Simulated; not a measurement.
Tetragonal perovskite PbTiO₃, treated with r²SCAN (PAW).

Numerical settings: plane-wave cutoff 600 eV, 6×6×6 k mesh, no spin polarisation, scalar-relativistic PAW data made under PBE.

Computed at the level's own relaxed cell.

Give the computed elastic constant C11, elastic constant C44, elastic constant C33, elastic constant C12, elastic constant C13 and elastic constant C66.


elastic constant C11: 219 GPa
elastic constant C44: 51.2 GPa
elastic constant C33: 45.9 GPa
elastic constant C12: 100 GPa
elastic constant C13: 64.9 GPa
elastic constant C66: 103 GPa

Measured, for comparison: elastic constant C11 237 GPa, elastic constant C44 69 GPa, elastic constant C33 60 GPa, elastic constant C12 90 GPa, elastic constant C13 70 GPa, elastic constant C66 104 GPa (room temperature, not corrected to a static lattice; as tabulated in arXiv:0803.1729). Computed (rounded) less measured: elastic constant C11 -8 %, elastic constant C44 -26 %, elastic constant C33 -24 %, elastic constant C12 +11 %, elastic constant C13 -7 %, elastic constant C66 -1.0 %.

Elastic constants are with the ions relaxed.

Spin–orbit coupling is not included; it can shift volumes and moduli of such heavy elements.

Static lattice: no zero-point or thermal effects.

Computing time: around 30 core-minutes (rough).
